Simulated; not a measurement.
Take WSe2 in the 2H-MoS2 type structure (space group P6_3/mmc, No. 194; a = 3.300 Å, c = 13.147 Å; layered, stacked along the Cartesian z axis) as the base.

The values are results of r2SCAN+rVV10 (PAW; 500 eV plane waves; scalar-relativistic without spin-orbit coupling), earlier PAW set, not measurements.

One change was made to it. Results:

The band gap goes from 1.12 eV to zero; the volume per atom grows by 4.785 Å³ (20.66 Å³ → 25.44 Å³); the c/a ratio drops by 0.835 (3.985 → 3.150).

Problem. What was done to the base?
A. W → Pt
B. Se → Au
C. W → Sb

Solution. C, W → Sb. For comparison, the volume per atom in the other runs: Se → Au gives 16.53 Å³; W → Pt gives 20.93 Å³.

With W present, leaving out spin-orbit coupling can change the band edges. No phonon test of stability was made. As relaxed here, SbSe2, WAu2 and PtSe2 are hypothetical phases, not in the database extracts checked. The final runs are not spin-polarised. SbSe2, WAu2 and PtSe2 changed shape or symmetry markedly on relaxing and may have left the parent's structure type.
